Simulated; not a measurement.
The parent structure is Al2CdS4 (space group I-4, No. 82).

```
Al2CdS4
1.0
   -2.76063     2.76063     5.07689
    2.76063    -2.76063     5.07689
    2.76063     2.76063    -5.07689
Al Cd S
2 1 4
Cartesian
  0.00000   0.00000   5.07689
  2.76063   0.00000   2.53844
  0.00000   0.00000   0.00000
  4.01891   1.48044   1.38130
 -1.25828   1.28019   6.45819
  1.48044   1.50236  -1.38130
  1.28019   1.25828   3.69559
```

Cartesian axes are those of the cell as printed.

The values are results of DFT with PBEsol, PAW potentials and a 420 eV plane-wave cutoff, spin-orbit coupling left out, not measurements.

Now apply this change: the cell is compressed by 0.75 % along x with no lateral relaxation, atoms relaxed at fixed cell.

Task: Predict the stress tensor and what it implies for the stiffness.

Result: Stress of the strained cell less that of the base (GPa, compression positive):
```
   0.45    0.01    0.00
   0.01    0.20    0.00
   0.00    0.00    0.26
```

Then −Δσ_ii/ε with ε = -0.0075 gives relaxed-ion elastic constants: C11 ≈ 60 GPa and C13 ≈ 35 GPa.

Whether these cells are dynamically stable was not tested.
